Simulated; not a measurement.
A run: Mg2Ge with a change (electrons 1.5×10^21 cm⁻³); r2SCAN (PAW, scalar-relativistic without spin-orbit coupling).

Input:

Input:
```yaml
crystal:
  lattice:
    - [0, 3.1835499259, 3.1835499259]
    - [3.1835499259, 0, 3.1835499259]
    - [3.1835499259, 3.1835499259, 0]
  atoms:
    - { symbol: Ge, position: [0, 0, 0] }
    - { symbol: Mg, position: [0.25, 0.25, 0.25] }
    - { symbol: Mg, position: [0.75, 0.75, 0.75] }
basis: { ecutwfc: 500, ecutrho_ratio: 4, xc_grid: 4, fft_grid_basis: typed }
kpoints: { mp_grid: { grid: [16, 16, 16] } }
hamiltonian:
  xc: r2scan
  dispersion: none
  pseudopotentials: { kind: paw }
total_charge: -0.096796
scf: { occupations: { method: fermi_dirac, width: 0.0259 }, convergence: { dr2_threshold: 0.0000000003 } }
relax: { f_tol: 0.005, max_steps: 30 }
output: { forces: true, stress: true }
checkpoint: { write: state.ck, write_every: 1000 }
```

Output (explanatory and most iteration lines left out):

```
Relaxation: its limit of steps is 30 (relax.max_steps)
Pseudopotential: Ge, paw, valence charge 14
Pseudopotential: Mg, paw, valence charge 10
Crystal: 3 atoms, lattice volume = 64.530 Å³
Basis set: ecut = 500 eV, 1639 PW (Γ), exchange–correlation on 144×144×144 points (64 copies of the dense FFT grid, shifted against one another)
Bands: 22, of which v1, the nominal top of the filled ones, is band 17 counted from 1 (16 counted from 0)
Symmetry: 48 space group operations
Space group: Fm-3m (ITA 225), of the structure as read, at distance tolerance 4.0e-5 Å
k-points: 145 of 4096
Functional: x = r2scan, c = r2scan; τ floored in thin density (d = 2e-4 eV/Å³)
SCF iter   1: F=—  HF=-8156.020112 eV  |F-HF|=—  |Δ(HF+E_count)|=         —  Δρ=6.38e-3  dr2=4.57e-2  dr2_τ=4.38e-3  ethr=1.77e-3  ⟨swp⟩=6.2  Hψ=15666  notcnv=0
SCF iter   2: F=—  HF=-8156.042112 eV  |F-HF|=—  |Δ(HF+E_count)|=   2.20e-2  Δρ=4.13e-3  dr2=2.10e-2  dr2_τ=4.62e-5  ethr=1.34e-4  ⟨swp⟩=2.2  Hψ=5694  notcnv=0  defer=103
SCF 1 converged in 10 iterations: F = -8156.037970 eV  dr2 = 1.80e-10
relax step   1: F+E_penalty+E_count = -8156.03796969 eV  Δ(F+E_penalty+E_count) = +0.000e0 eV  max|allowed force component| = 2.660e-17 eV/Å  Δτ_max = 0.0000 Å  (10 SCF iters, accepted)
Crystal: 3 atoms, lattice volume = 64.530 Å³
SCF iter   1: F=—  HF=-8156.037970 eV  |F-HF|=—  |Δ(HF+E_count)|=         —  Δρ=3.92e-7  dr2=1.80e-10  dr2_τ=3.72e-13  ethr=1.00e-12  ⟨swp⟩=1.0  Hψ=14042  notcnv=0  defer=11
SCF iter   2: F=-8156.037970 eV  HF=-8156.037970 eV  |F-HF|=9.09e-12  |Δ(HF+E_count)|=  1.27e-11  Δρ=2.53e-7  dr2=7.80e-11  dr2_τ=2.40e-13  ethr=1.00e-12  ⟨swp⟩=4.0  Hψ=8367  notcnv=0
SCF 2 converged in 2 iterations: F = -8156.037970 eV  dr2 = 7.80e-11
SCF converged after 2 iterations
Free energy (F): -8156.037970 eV
Internal energy: -8156.037311 eV  (E = F + TS)
E sigma→0 (E₀):  -8156.037641 eV
Entropy (-TS):   -0.000658 eV (-0.219 meV/atom)
Fermi energy:    7.796756 eV
--- Forces (eV/Å), atoms counted from 1 ---
  atom   1  Ge     0.00000000    -0.00000000    -0.00000000
  atom   2  Mg    -0.00000000    -0.00000000    -0.00000000
  atom   3  Mg     0.00000000     0.00000000    -0.00000000
--- Stress (GPa, compression-positive) ---
       -0.781377       0.000000      -0.000000
       -0.000000      -0.781377       0.000000
        0.000000      -0.000000      -0.781377
  P = ⅓ Tr σ = -0.7814 GPa (-7.814 kbar)
--- Relaxed structure (1 steps of the walk, 1 accepted, 0 SCFs on fresh bases) ---
  atoms:
    - { symbol: Ge, position: [0.0, 0.0, 0.0] }
    - { symbol: Mg, position: [0.24999999999999994, 0.24999999999999994, 0.24999999999999994] }
    - { symbol: Mg, position: [0.7499999999999999, 0.7499999999999999, 0.7499999999999999] }
```

Charged cell with a jellium background: band edges are those of the host's band count, energies are not comparable with the neutral cell, and many-body gap narrowing is missing. No phonon test of stability was made. The cell was made from Mg$_{2}$Ge in the anti-fluorite structure (space group Fm-3m, No. 225) by this change: electrons 1.5×10^21 cm⁻³.
